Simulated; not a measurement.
Rock-salt TaC was calculated with r²SCAN+rVV10 (PAW).

Settings: plane-wave cutoff 600 eV, 16×16×16 k mesh, Fermi–Dirac smearing 0.1 eV, finite displacements, scalar-relativistic PAW data made under PBE.

Cell (relaxed at this level):

TaC has the cubic space group Fm-3m (No. 225), the rock salt structure, Pearson symbol cF8. Lattice parameters: a = 4.454 Å, b = 4.454 Å, c = 4.454 Å, α = 90.00°, β = 90.00°, γ = 90.00°. Ta on 4a sees 6 C at 2.227 Å and 12 Ta at 3.150 Å. C on 4b sees 6 Ta at 2.227 Å (octahedral). (Neighbours: up to the widest gap in distance over summed covalent radii, below 1.35, at either atom; cation-cation and far metal-metal contacts left out.)
(The calculation used a cell of 2 atoms; values per cell refer to that cell.)

### Question
Give the computed TO(Γ) frequency.

### Answer

- TO(Γ) frequency: 547 cm⁻¹

Spin–orbit coupling is not included.

The result took very roughly 13 core-minutes.

The program is a code for electronic structure.
